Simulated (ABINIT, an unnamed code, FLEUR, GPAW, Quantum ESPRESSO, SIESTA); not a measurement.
TiZn (Pm-3m, 2 atoms in the cell) computed with different codes at matched settings

Self-consistent single point.

```
CELL_PARAMETERS angstrom
      3.12375     0.00000     0.00000
      0.00000     3.12375     0.00000
      0.00000     0.00000     3.12375
ATOMIC_POSITIONS crystal
  Ti 0.50000 0.50000 0.50000
  Zn 0.00000 0.00000 0.00000
```

Shared settings, as the unnamed code writes them: kpoints.mp_grid.grid = 5 5 5; scf.occupations.method = fermi_dirac; scf.occupations.width = 0.1 eV. Potentials and cutoffs stand in the table.

```tsv
code	model	pressure (GPa)	gap on the mesh (eV)	cutoff
unnamed code	PBEsol, default PAW files made with PBE	-2.84	0.530	420 eV
SIESTA	GGA PBEsol, numerical atomic orbitals TZP, PseudoDojo PBEsol standard norm-conserving potentials (rewritten from UPF to PSML)	-7.40	0.538	grid 350 Ry
GPAW	PBEsol, GPAW PAW datasets PBEsol (made by gpaw-setup)	-2.62	–	850 eV
FLEUR	PBEsol, all-electron FLAPW (FLEUR), scalar-relativistic valence	–	0.530	Kmax 4.3 1/bohr
Quantum ESPRESSO	PBEsol, SSSP 1.1.2 efficiency (PBE) pseudopotentials	-3.32	0.532	50 Ry
ABINIT	PBEsol, PAW (JTH v2.0 PBE PAW, files made for PBE)	-2.72	0.531	30 Ha
```

A dash marks a value that a program does not give, or that is left out as unsure.

No gap is tabulated for GPAW: it is not read from that output, or partly filled or unconverged empty levels leave it unsure.

TiZn in this structure is a metal and has no band gap. The "gap on the mesh" is only the spacing between the highest filled and lowest empty levels at the few k-points sampled; it shrinks on a denser mesh. It serves to compare the programs' levels at equal k-points, not as a property of the material.

The spread over the programs that give each value: pressure within 4.78 GPa; gap on the mesh within 0.008 eV.

SIESTA uses small atom-centred bases, whose incompleteness enters pressures, forces and empty levels differently from a plane-wave cutoff. FLEUR treats all electrons, but the usual bases taken here (sphere radii, linearisation, local orbitals, empty states) were not tested for convergence, so the values are no reference for the others. The unnamed code's pressure is given at a fixed set of plane waves, as the other plane-wave codes print theirs; with its correction for the finite basis it is -2.79 GPa. In the pressure, SIESTA (by 4.63) lies more than 1 GPa from the median of the plane-wave programs.

On the base mesh (7 7 7) the same programs gave: the unnamed code pressure -2.73 GPa; Quantum ESPRESSO pressure -3.21 GPa; ABINIT pressure -2.62 GPa; GPAW pressure -2.51 GPa; FLEUR gap on the mesh 0.344 eV; SIESTA pressure -7.32 GPa, gap on the mesh 0.353 eV.

The starting cell comes from a database of computed structures (which also holds hypothetical and non-ambient phases and stackings), without a prior relaxation at this level.

Left out of this page: CP2K (on another mesh); Elk (not drawn, or without a comparable value).

Keys are those of the unnamed code.
